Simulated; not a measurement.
# Convergence study of shifted k-point meshes for Ge (R-3m, 2 atoms in the cell)

```
CELL_PARAMETERS angstrom
      0.00000     2.84314     2.84314
      2.84314     0.00000     2.84314
      2.84314     2.84314     0.00000
ATOMIC_POSITIONS crystal
  Ge 0.00508 0.00508 0.00508
  Ge 0.25000 0.25000 0.25000
```

Method of the run: PBE (plane waves, PAW).

Base settings: basis.ecutwfc = 30.9 Ry; kpoints.mp_grid.grid = 8 8 8; hamiltonian.xc = pbe; hamiltonian.pseudopotentials = {kind: paw} (the program's default PAW files); scf.occupations.method = fermi_dirac; scf.occupations.width = 0.0007 Ry.

In this ladder: kpoints.mp_grid.shift = 0.5 0.5 0.5.

Only quantities that move along the ladder and can be compared are tabulated.

The count of work is k-points × plane waves × bands × iterations; it is no time. 

The starting cell has typed, rounded lattice constants, without a prior relaxation at this level. Its lattice was rescaled by up to half a per cent. One atom was moved a little off its site on purpose. The program's pressure includes its estimate of the finite-basis (Pulay) stress.

| kpoints.mp_grid.grid | free energy less the last step's (meV/atom) | pressure (GPa) | largest difference of a force vector from the last step's (eV/Å) | count of work / last |
|---|---|---|---|---|
| 2 2 2 | 107.01 | 2.58 | 0.696 | 0.00052 |
| 3 3 3 | 17.72 | 2.41 | 0.094 | 0.0016 |
| 4 4 4 | 5.61 | 2.48 | 0.027 | 0.0026 |
| 5 5 5 | 2.67 | 2.53 | 0.047 | 0.0050 |
| 6 6 6 | 1.54 | 2.56 | 0.043 | 0.0073 |
| 7 7 7 | 0.98 | 2.58 | 0.034 | 0.011 |
| 8 8 8 | 0.65 | 2.59 | 0.025 | 0.016 |
| 9 9 9 | 0.45 | 2.60 | 0.019 | 0.022 |
| 10 10 10 | 0.32 | 2.60 | 0.014 | 0.029 |
| 11 11 11 | 0.23 | 2.61 | 0.011 | 0.038 |
| 12 12 12 | 0.17 | 2.61 | 0.009 | 0.048 |
| 13 13 13 | 0.13 | 2.61 | 0.007 | 0.060 |
| 14 14 14 | 0.10 | 2.61 | 0.006 | 0.073 |
| 16 16 16 | 0.06 | 2.61 | 0.004 | 0.11 |
| 18 18 18 | 0.04 | 2.62 | 0.003 | 0.15 |
| 20 20 20 | 0.03 | 2.62 | 0.002 | 0.20 |
| 22 22 22 | 0.02 | 2.62 | 0.002 | 0.26 |
| 24 24 24 | 0.01 | 2.62 | 0.001 | 0.34 |
| 27 27 27 | 0.01 | 2.62 | 0.001 | 0.56 |
| 30 30 30 | 0.00 | 2.62 | 0.000 | 0.76 |
| 33 33 33 | 0.00 | 2.62 | 0.000 | 1.0 |

Coarsest kpoints.mp_grid.grid that holds the forces within 0.01 eV/Å of the last step, with all finer ones: 12 12 12, at 0.048 of the last step's count of work; the step before is off by 0.011 eV/Å.

Coarsest kpoints.mp_grid.grid that holds the free energy within 5 meV/atom of the last step, with all finer ones: 5 5 5, at 0.0050 of the last step's count of work; the step before is off by 5.6 meV/atom.

Coarsest kpoints.mp_grid.grid that holds the pressure within 0.1 GPa of the last step, with all finer ones: 5 5 5, at 0.0050 of the last step's count of work; the step before is off by 0.14 GPa.

Keys are those of the program.
